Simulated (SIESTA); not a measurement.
How far to go with the SCF threshold: GaP (R3m, 2 atoms in the cell)

```xyz
2
Lattice="0.0000 2.7332 2.7332 2.7332 0.0000 2.7332 2.7332 2.7332 0.0000" Properties=species:S:1:pos:R:3 pbc="T T T"
Ga     0.0289     0.0289     0.0289
P      1.3666     1.3666     1.3666
```

Method: SIESTA 5.4.2 with GGA PBE, numerical atomic orbitals TZP, PseudoDojo PBE standard norm-conserving potentials (rewritten from UPF to PSML).

Base settings: XC.functional = GGA; XC.authors = PBE; potentials = PseudoDojo PBE standard; PAO.BasisSize = TZP; PAO.EnergyShift = 0.01 Ry; MeshCutoff = 400 Ry; kgrid.MonkhorstPack = 4 4 4; OccupationFunction = FD; ElectronicTemperature = 0.02 eV; MaxSCFIterations = 150.

In this ladder: SCF.DM.Tolerance = default; SCF.DM.Converge = false; SCF.H.Converge = false; SCF.FreeE.Converge = true.

The mesh stays at the base's, so the ladder's end is converged at best in this setting alone.

Only quantities that move along the ladder and can be compared are tabulated.

The starting cell has typed, rounded lattice constants, without a prior relaxation at this level. Its lattice was rescaled by up to half a per cent. One atom was moved a little off its site on purpose. Values carry the incompleteness of an atom-centred basis.

| SCF.FreeE.Tolerance | pressure (GPa) | gap on the mesh (eV) |
|---|---|---|
| 1.0E-01 eV | 1.54 | 1.487 |
| 1.0E-02 eV | 1.54 | 1.487 |
| 1.0E-03 eV | 1.19 | 1.470 |
| 1.0E-04 eV | 1.39 | 1.491 |
| 1.0E-05 eV | 1.39 | 1.491 |
| 1.0E-06 eV | 1.36 | 1.492 |
| 1.0E-07 eV | 1.36 | 1.492 |
| 1.0E-08 eV | 1.36 | 1.492 |
| 1.0E-10 eV | 1.36 | 1.492 |
| 1.0E-12 eV | 1.36 | 1.492 |

Coarsest SCF.FreeE.Tolerance that holds the pressure within 0.05 GPa of the last step, with all finer ones: 1.0E-04 eV; the step before is off by 0.17 GPa.

Coarsest SCF.FreeE.Tolerance that holds the gap on the mesh within 0.01 eV of the last step, with all finer ones: 1.0E-04 eV; the step before is off by 0.021 eV.
